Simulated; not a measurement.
```yaml
crystal:
  lattice:
    - [3.93647, 0.00000, 0.00000]
    - [0.00000, 3.93647, 0.00000]
    - [0.00000, 0.00000, 31.99978]
  atoms:
    - { symbol: Sr, position: [0.00000, 0.00000, 0.05709] }
    - { symbol: O, position: [0.50000, 0.50000, 0.06075] }
    - { symbol: Ti, position: [0.50000, 0.50000, 0.11964] }
    - { symbol: O, position: [0.50000, 0.00000, 0.12220] }
    - { symbol: O, position: [0.00000, 0.50000, 0.12220] }
    - { symbol: Sr, position: [0.00000, 0.00000, 0.18215] }
    - { symbol: O, position: [0.50000, 0.50000, 0.18341] }
    - { symbol: Ti, position: [0.50000, 0.50000, 0.24446] }
    - { symbol: O, position: [0.50000, 0.00000, 0.24446] }
    - { symbol: O, position: [0.00000, 0.50000, 0.24446] }
    - { symbol: Sr, position: [0.00000, 0.00000, 0.30677] }
    - { symbol: O, position: [0.50000, 0.50000, 0.30551] }
    - { symbol: Ti, position: [0.50000, 0.50000, 0.36929] }
    - { symbol: O, position: [0.50000, 0.00000, 0.36672] }
    - { symbol: O, position: [0.00000, 0.50000, 0.36672] }
    - { symbol: Sr, position: [0.00000, 0.00000, 0.43184] }
    - { symbol: O, position: [0.50000, 0.50000, 0.42818] }
    - { symbol: Ti, position: [0.50000, 0.50000, 0.49414] }
    - { symbol: O, position: [0.50000, 0.00000, 0.48842] }
    - { symbol: O, position: [0.00000, 0.50000, 0.48842] }
    - { symbol: K, position: [0.00000, 0.00000, 0.55280] }
    - { symbol: O, position: [0.50000, 0.50000, 0.55412] }
    - { symbol: Nb, position: [0.50000, 0.50000, 0.61734] }
    - { symbol: O, position: [0.50000, 0.00000, 0.61747] }
    - { symbol: O, position: [0.00000, 0.50000, 0.61747] }
    - { symbol: K, position: [0.00000, 0.00000, 0.68090] }
    - { symbol: O, position: [0.50000, 0.50000, 0.68100] }
    - { symbol: Nb, position: [0.50000, 0.50000, 0.74446] }
    - { symbol: O, position: [0.50000, 0.00000, 0.74446] }
    - { symbol: O, position: [0.00000, 0.50000, 0.74446] }
    - { symbol: K, position: [0.00000, 0.00000, 0.80802] }
    - { symbol: O, position: [0.50000, 0.50000, 0.80792] }
    - { symbol: Nb, position: [0.50000, 0.50000, 0.87158] }
    - { symbol: O, position: [0.50000, 0.00000, 0.87146] }
    - { symbol: O, position: [0.00000, 0.50000, 0.87146] }
    - { symbol: K, position: [0.00000, 0.00000, 0.93613] }
    - { symbol: O, position: [0.50000, 0.50000, 0.93481] }
    - { symbol: Ti, position: [0.50000, 0.50000, 0.99478] }
    - { symbol: O, position: [0.50000, 0.00000, 0.00050] }
    - { symbol: O, position: [0.00000, 0.50000, 0.00050] }
```

Method: PBE (plane waves to 420 eV, PAW). Spin–orbit coupling is left out; the runs are not spin-polarised. Its k-point mesh 9×9×1, Fermi–Dirac width 0.05 eV.

Q: This cell holds two materials in layers. Name them, and give its gap.

A: A (001) superlattice of 4 unit cells of SrTiO3 and 4 of KNbO3 (both in the cubic perovskite type), in-plane lattice that of SrTiO3; the last plane of KNbO3 is replaced by that of SrTiO3, so both interfaces are alike; the cell holds Sr4O24Ti5K4Nb3 (KNbO3 held in this type, which need not be the stable form; untilted and non-polar, as the cell's symmetry holds it, where a distortion can lie lower).
- strain of bulk KNbO3 held on this lattice, in plane and along the normal: -2.23 %, then +0.92 %
- PBE gap of the superlattice by band count: none; with one NbO2 plane replaced by TiO2 the cell is one electron short of filled valence bands, so it is metallic through holes that its composition brings, which says nothing of the gap of a stoichiometric superlattice
- band offsets: not given, since the middle of a layer isn't like its bulk (the averaged potential bends, or planes rumple or pair)
